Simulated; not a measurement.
```xyz
24
Lattice="3.7649 0.0000 0.0000 -1.8825 3.2605 0.0000 0.0000 0.0000 72.9349" Properties=species:S:1:pos:R:3 pbc="T T T"
La     0.0000     0.0000    -0.0282
La     0.0000     4.3474     3.0504
La     0.0000     2.1737     6.0550
La     0.0000     0.0000     9.1137
La     0.0000     2.1737    12.1902
La     0.0000     0.0000    15.2107
La     0.0000     4.3474    18.2350
La     0.0000     0.0000    21.2639
La     0.0000     2.1737    24.2834
La     0.0000     0.0000    27.3620
La     0.0000     4.3474    30.3666
La     0.0000     2.1737    33.4253
La     0.0000     4.3474    36.5018
La     0.0000     2.1737    39.5224
La     0.0000     0.0000    42.5466
La     0.0000     2.1737    45.5755
La     0.0000     4.3474    48.5950
La     0.0000     2.1737    51.6736
La     0.0000     0.0000    54.6782
La     0.0000     4.3474    57.7369
La     0.0000     0.0000    60.8135
La     0.0000     4.3474    63.8340
La     0.0000     2.1737    66.8582
La     0.0000     4.3474    69.8871
```

All values below come from PBE (plane waves to 420 eV, PAW). No spin–orbit coupling. Its k-point mesh 27×27×2, Fermi–Dirac width 0.1 eV.

Question: Which polytype is this, and how does it compare with the cubic form?

Answer: La 24R (hcchhchc), stacking ACBABACABACBCBABCBACACBC, hexagonality 50 %, space group R3m (a stacking that need not occur in nature); 0 meV/atom against 3C, layer spacing over a = 0.8072 (ideal 0.8165).
